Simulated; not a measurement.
A geometry from early in the relaxation of the (100) surface of germanium, unpaired: 0 pairs of surface atoms bonded, H on every dangling bond (this is the top; at the bottom of the slab the surface atoms are bonded in 2 pairs, with one H on each atom, free).

```yaml
crystal:
  lattice:
    - [8.14587, 0.00000, 0.00000]
    - [0.00000, 8.14587, 0.00000]
    - [0.00000, 0.00000, 30.50000]
  atoms:
    - { symbol: Ge, position: [0.00000, 0.90321, 0.31747] }
    - { symbol: Ge, position: [0.00000, 0.59679, 0.31747] }
    - { symbol: Ge, position: [0.50000, 0.90321, 0.31747] }
    - { symbol: Ge, position: [0.50000, 0.59679, 0.31747] }
    - { symbol: Ge, position: [0.25000, 0.50000, 0.36468] }
    - { symbol: Ge, position: [0.25000, 0.00000, 0.36468] }
    - { symbol: Ge, position: [0.75000, 0.50000, 0.36468] }
    - { symbol: Ge, position: [0.75000, 0.00000, 0.36468] }
    - { symbol: Ge, position: [0.25000, 0.25000, 0.41190] }
    - { symbol: Ge, position: [0.25000, 0.75000, 0.41190] }
    - { symbol: Ge, position: [0.75000, 0.25000, 0.41190] }
    - { symbol: Ge, position: [0.75000, 0.75000, 0.41190] }
    - { symbol: Ge, position: [0.50000, 0.75000, 0.45911] }
    - { symbol: Ge, position: [0.50000, 0.25000, 0.45911] }
    - { symbol: Ge, position: [0.00000, 0.75000, 0.45911] }
    - { symbol: Ge, position: [0.00000, 0.25000, 0.45911] }
    - { symbol: Ge, position: [0.50000, 0.50000, 0.50632] }
    - { symbol: Ge, position: [0.50000, 0.00000, 0.50632] }
    - { symbol: Ge, position: [0.00000, 0.50000, 0.50632] }
    - { symbol: Ge, position: [0.00000, 0.00000, 0.50632] }
    - { symbol: Ge, position: [0.75000, 0.00000, 0.55354] }
    - { symbol: Ge, position: [0.75000, 0.50000, 0.55354] }
    - { symbol: Ge, position: [0.25000, 0.00000, 0.55354] }
    - { symbol: Ge, position: [0.25000, 0.50000, 0.55354] }
    - { symbol: Ge, position: [0.75000, 0.75000, 0.60075] }
    - { symbol: Ge, position: [0.75000, 0.25000, 0.60075] }
    - { symbol: Ge, position: [0.25000, 0.75000, 0.60075] }
    - { symbol: Ge, position: [0.25000, 0.25000, 0.60075] }
    - { symbol: Ge, position: [0.00000, 0.25000, 0.64796] }
    - { symbol: Ge, position: [0.00000, 0.75000, 0.64796] }
    - { symbol: Ge, position: [0.50000, 0.25000, 0.64796] }
    - { symbol: Ge, position: [0.50000, 0.75000, 0.64796] }
    - { symbol: Ge, position: [0.00000, 0.00000, 0.69518] }
    - { symbol: Ge, position: [0.00000, 0.50000, 0.69518] }
    - { symbol: Ge, position: [0.50000, 0.00000, 0.69518] }
    - { symbol: Ge, position: [0.50000, 0.50000, 0.69518] }
    - { symbol: H, position: [0.00020, 0.96346, 0.26852] }
    - { symbol: H, position: [0.99286, 0.54327, 0.26980] }
    - { symbol: H, position: [0.49576, 0.96308, 0.26627] }
    - { symbol: H, position: [0.49537, 0.54839, 0.26919] }
    - { symbol: H, position: [0.86969, 0.00079, 0.73373] }
    - { symbol: H, position: [0.12817, 0.99996, 0.72988] }
    - { symbol: H, position: [0.87188, 0.50559, 0.73181] }
    - { symbol: H, position: [0.12871, 0.50501, 0.73170] }
    - { symbol: H, position: [0.37188, 0.00559, 0.73181] }
    - { symbol: H, position: [0.62871, 0.00501, 0.73170] }
    - { symbol: H, position: [0.37118, 0.50736, 0.72990] }
    - { symbol: H, position: [0.63190, 0.50735, 0.73370] }
```

Set-up: 48 atoms, 14.3 Å thick at the start with caps and adatoms; mesh 4x4x1; 0.025 eV smearing; dipole correction on; one frame; no symmetry held; no spin, no spin-orbit, no U.

Task: Which of the free atoms feel forces over three tenths of the largest in PBE, and what are they? Held atoms (counted from 1): 17, 18, 19, 20.

Result: 

```csv
atom,Fx (eV/Å),Fy,Fz
Ge2,-0.02,-0.43,1.58
Ge4,-0.02,-0.45,1.48
Ge5,0.01,1.01,-1.10
Ge7,0.03,1.02,-1.09
Ge8,0.02,-0.98,-1.09
Ge6,-0.01,-1.00,-1.07
H42,1.31,-0.01,0.24
H47,-1.21,-0.02,0.18
Ge1,0.01,0.70,0.89
Ge36,0.99,0.09,0.23
Ge33,-0.98,0.03,0.09
Ge3,-0.04,0.90,0.23
H39,0.04,-0.18,0.90
H48,0.15,-0.08,-0.87
H45,-0.81,-0.05,-0.27
H44,0.80,-0.03,-0.28
H41,-0.26,-0.02,-0.80
H43,-0.80,-0.03,-0.28
H46,0.79,-0.05,-0.29
H38,0.02,-0.30,-0.54
H40,0.02,-0.30,-0.44
```
